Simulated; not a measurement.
Starting geometry of a relaxation of a model of amorphous B₃₀O₄₅, as a machine-learned potential (CHGNet) left it. It is a model cell: composition and starting density were chosen by hand, and all elements were melted together.

```yaml
crystal:
  lattice:
    - [9.67788, 0.00000, 0.00000]
    - [0.00000, 9.67788, 0.00000]
    - [0.00000, 0.00000, 9.67788]
  atoms:
    - { symbol: B, position: [0.04353, 0.23550, 0.80794] }
    - { symbol: B, position: [0.33917, 0.01038, 0.58908] }
    - { symbol: B, position: [0.68769, 0.94598, 0.60575] }
    - { symbol: B, position: [0.06815, 0.49376, 0.54492] }
    - { symbol: B, position: [0.85032, 0.83454, 0.42836] }
    - { symbol: B, position: [0.79178, 0.65314, 0.11307] }
    - { symbol: B, position: [0.90486, 0.82051, 0.94112] }
    - { symbol: B, position: [0.77002, 0.41458, 0.20884] }
    - { symbol: B, position: [0.26037, 0.18822, 0.94918] }
    - { symbol: B, position: [0.82978, 0.37002, 0.83410] }
    - { symbol: B, position: [0.29038, 0.39723, 0.51586] }
    - { symbol: B, position: [0.08817, 0.11689, 0.58042] }
    - { symbol: B, position: [0.55471, 0.29976, 0.27403] }
    - { symbol: B, position: [0.37103, 0.89801, 0.26775] }
    - { symbol: B, position: [0.38831, 0.13174, 0.16813] }
    - { symbol: B, position: [0.24412, 0.57339, 0.05871] }
    - { symbol: B, position: [0.13337, 0.39505, 0.32671] }
    - { symbol: B, position: [0.71367, 0.14438, 0.76677] }
    - { symbol: B, position: [0.12619, 0.76500, 0.96580] }
    - { symbol: B, position: [0.85392, 0.60400, 0.55728] }
    - { symbol: B, position: [0.46887, 0.22333, 0.50984] }
    - { symbol: B, position: [0.59993, 0.60442, 0.63220] }
    - { symbol: B, position: [0.47954, 0.80682, 0.60835] }
    - { symbol: B, position: [0.58032, 0.81293, 0.13017] }
    - { symbol: B, position: [0.62673, 0.49720, 0.86367] }
    - { symbol: B, position: [0.41120, 0.38911, 0.96345] }
    - { symbol: B, position: [0.19793, 0.76289, 0.20053] }
    - { symbol: B, position: [0.68650, 0.97260, 0.94654] }
    - { symbol: B, position: [0.98487, 0.03118, 0.33483] }
    - { symbol: B, position: [0.97382, 0.24534, 0.20893] }
    - { symbol: O, position: [0.29578, 0.11056, 0.06299] }
    - { symbol: O, position: [0.72274, 0.55899, 0.58085] }
    - { symbol: O, position: [0.80382, 0.90866, 0.89838] }
    - { symbol: O, position: [0.89182, 0.72907, 0.04832] }
    - { symbol: O, position: [0.74713, 0.28092, 0.76084] }
    - { symbol: O, position: [0.03088, 0.81991, 0.87416] }
    - { symbol: O, position: [0.93187, 0.90021, 0.33321] }
    - { symbol: O, position: [0.47309, 0.24510, 0.17077] }
    - { symbol: O, position: [0.02671, 0.09212, 0.45613] }
    - { symbol: O, position: [0.26685, 0.37937, 0.37498] }
    - { symbol: O, position: [0.24758, 0.83891, 0.31138] }
    - { symbol: O, position: [0.46750, 0.80792, 0.21525] }
    - { symbol: O, position: [0.88647, 0.70309, 0.46173] }
    - { symbol: O, position: [0.35407, 0.86919, 0.59699] }
    - { symbol: O, position: [0.84056, 0.29067, 0.21222] }
    - { symbol: O, position: [0.77017, 0.49229, 0.87652] }
    - { symbol: O, position: [0.21388, 0.06604, 0.61632] }
    - { symbol: O, position: [0.74261, 0.06674, 0.65238] }
    - { symbol: O, position: [0.21252, 0.62184, 0.19127] }
    - { symbol: O, position: [0.63330, 0.41304, 0.24207] }
    - { symbol: O, position: [0.58553, 0.87749, 0.67714] }
    - { symbol: O, position: [0.99076, 0.10371, 0.21409] }
    - { symbol: O, position: [0.39514, 0.03681, 0.27395] }
    - { symbol: O, position: [0.19123, 0.64002, 0.94288] }
    - { symbol: O, position: [0.73501, 0.89640, 0.48181] }
    - { symbol: O, position: [0.19870, 0.46984, 0.59732] }
    - { symbol: O, position: [0.15203, 0.83565, 0.08716] }
    - { symbol: O, position: [0.33125, 0.46611, 0.05032] }
    - { symbol: O, position: [0.35229, 0.28127, 0.89361] }
    - { symbol: O, position: [0.13544, 0.16470, 0.88834] }
    - { symbol: O, position: [0.09041, 0.32820, 0.20991] }
    - { symbol: O, position: [0.40053, 0.33169, 0.57367] }
    - { symbol: O, position: [0.96359, 0.54301, 0.62586] }
    - { symbol: O, position: [0.02094, 0.20406, 0.67086] }
    - { symbol: O, position: [0.64964, 0.09396, 0.88363] }
    - { symbol: O, position: [0.83721, 0.53284, 0.17142] }
    - { symbol: O, position: [0.50531, 0.67881, 0.55468] }
    - { symbol: O, position: [0.96344, 0.33760, 0.86773] }
    - { symbol: O, position: [0.60455, 0.93077, 0.05459] }
    - { symbol: O, position: [0.03739, 0.46000, 0.40930] }
    - { symbol: O, position: [0.55859, 0.24708, 0.40491] }
    - { symbol: O, position: [0.56274, 0.57827, 0.76643] }
    - { symbol: O, position: [0.45246, 0.09089, 0.55804] }
    - { symbol: O, position: [0.54795, 0.42029, 0.94895] }
    - { symbol: O, position: [0.65702, 0.69453, 0.12356] }
```

Calculation: PBE, scalar-relativistic without spin-orbit coupling (plane waves to 420 eV, PAW). Sampling: the zone centre alone; Fermi-Dirac width 0.02 eV; no spin polarisation. The cell is held.

Cut-offs for bonds: B-B 1.97 Å, B-O 1.62 Å, O-O 1.58 Å. Two cations that share two anions don't count as bonded, nor two that share one unless they lie closer than B-B 1.80 Å.

### Question
What does the relaxation do?

### Answer
The energy falls by 9 meV/atom in 32 steps, and the largest force component goes from 0.42 to 0.014 eV/Å. Self-consistency was reached. Stress components of up to 2.2 GPa stay. Mean coordination at one set of cut-offs (metal atoms count anions alone where O, N, F or Cl are present): B 3.00 to 3.00, O 2.00 to 2.00.

### Question
Which 6 atoms move most, and how (Å, apart from the cell's own change and a common shift)?

### Answer

```tsv
atom	dx	dy	dz
O39	-0.30	-0.82	0.67
O64	-0.18	-0.76	0.67
O52	0.36	0.15	0.90
O67	-0.59	0.33	0.67
O71	-0.09	0.85	0.33
O33	0.11	-0.52	-0.54
```
